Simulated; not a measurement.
Here is the system:

```
KTaO3
1.0
    3.96139     0.00000     0.00000
    0.00000     3.96139     0.00000
    0.00000     0.00000     3.96139
K Ta O
1 1 3
Direct
  0.00000   0.00000   0.00000
  0.50000   0.50000   0.50000
  0.50000   0.00000   0.50000
  0.00000   0.50000   0.50000
  0.50000   0.50000   0.00000
```

No spin polarisation.

All numbers come from PBEsol, no SOC. k-mesh 8×8×8 (Γ-centred); smearing 0.05 eV (Fermi–Dirac).

Task: Predict the band gap.

Result: The band gap comes out as 2.17 eV.

Spin-orbit coupling, missing from the scalar runs, can matter with Ta. The cells carry an imposed strain or load. Stability against distortions was not tested. The cell was made from KTaO$_{3}$ in the cubic perovskite structure (space group Pm-3m, No. 221) by this change: isotropic strain −0.60 %.
